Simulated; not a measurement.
MgTe under a change: uniaxial strain ε_zz = −1.75 %

Start from MgTe in the wurtzite structure (space group P6_3mc, No. 186; a = 4.608 Å, c = 7.501 Å). Axes: x lies along a and z along c of the hexagonal cell.

It is then changed as follows: the cell is compressed by 1.75 % along z with no lateral relaxation, atoms relaxed at fixed cell.

All numbers come from DFT with PBE, PAW potentials and a 420 eV plane-wave cutoff, scalar-relativistic without spin-orbit coupling. Settings: 8×8×5 k-points, 0.05 eV Fermi–Dirac smearing.

The volume per atom shrinks by 0.60 Å³ to 33.89 Å³ and the space group remains P6_3mc (No. 186). The shortest interatomic distance drops by 0.017 Å (2.818 Å → 2.801 Å) and the energy goes up by 1.8 meV/atom. The pressure (mean of the normal stresses, compression positive) goes from zero to 0.61 GPa and the band gap increases by 0.02 eV, from 2.37 eV to 2.39 eV (an upper bound: an edge found on the path is not a true extremum; the base alone). The largest internal atomic displacement is 0.013 Å and the stress (xx, yy, zz, yz, xz, xy; compression positive) is (0.43, 0.43, 0.97, 0.00, 0.00, 0.00) GPa.

Final structure:

```yaml
crystal:
  lattice:
    - [4.60846, 0.00000, 0.00000]
    - [-2.30423, 3.99105, 0.00000]
    - [0.00000, 0.00000, 7.36945]
  atoms:
    - { symbol: Mg, position: [0.66667, 0.33333, 0.00263] }
    - { symbol: Mg, position: [0.33333, 0.66667, 0.50263] }
    - { symbol: Te, position: [0.66667, 0.33333, 0.62257] }
    - { symbol: Te, position: [0.33333, 0.66667, 0.12257] }
```

With Te present, leaving out spin-orbit coupling can change the band edges. Stability against distortions was not tested.
